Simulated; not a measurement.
The reference is PtS₂ in the CdI2 type structure (space group P-3m1, No. 164; a = 3.5836 Å, c = 4.6568 Å; layered, stacked along the Cartesian z axis). Axes: x lies along a and z along c of the hexagonal cell.

All numbers come from PBE-D3(BJ)/PAW, no spin-orbit coupling.

Base values:

The volume per atom is 17.26 Å³. There is no band gap: the highest filled and lowest empty bands overlap by 0.03 eV.

Perturbation: compressive biaxial strain of 2.00 % in the plane normal to [001], as in epitaxy on a mismatched substrate; the out-of-plane cell vector and the atoms relax.

Estimate the effect on the volume per atom and the band gap.

The volume per atom shrinks by 0.058 Å³ to 17.21 Å³; an indirect band gap of 0.25 eV opens, with the valence-band top at Γ.

Spin-orbit coupling, missing from the scalar runs, can matter with Pt. Stability against distortions was not tested. The final runs are not spin-polarised.
